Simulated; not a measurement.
The reference is MoN in the rock salt structure (space group Fm-3m, No. 225; a model cell, its experimental status unchecked; relaxed with 0.1 eV smearing).

```
MoN
1.0
    0.00000     2.16850     2.16850
    2.16850     0.00000     2.16850
    2.16850     2.16850     0.00000
N Mo
1 1
Cartesian
  0.00000   0.00000   0.00000
  2.16850   2.16850   2.16850
```

Cartesian axes are those of the cell as printed.

The values are results of Kohn–Sham DFT with the PBE functional, run with PAW and 420 eV plane waves, without spin-orbit coupling, not measurements.

Strains are applied to the cell and any free atomic positions relax; under biaxial strain the out-of-plane vector relaxes too.

One change was made to it. Results:

```csv
quantity,base,after
shortest interatomic distance,2.169 Å,2.141 Å
"pressure (mean of the normal stresses, compression positive)",0.0 GPa,5.6 GPa
```

Task: Which of these changes matches the shifts?
A) uniaxial strain ε_xx = −5.95 %
B) uniaxial strain ε_zz = +3.89 %
C) uniaxial strain ε_yy = +1.41 %
D) biaxial strain −1.26 %, plane normal [001], relaxed out of plane

Result: D, biaxial strain −1.26 %, plane normal [001], relaxed out of plane. For comparison, the pressure in the other runs: uniaxial strain ε_yy = +1.41 % gives -4.3 GPa; uniaxial strain ε_xx = −5.95 % gives 26.4 GPa; uniaxial strain ε_zz = +3.89 % gives -10.5 GPa.

Stability against distortions was not tested. The final runs are not spin-polarised. An odd electron count without spin: MoN.
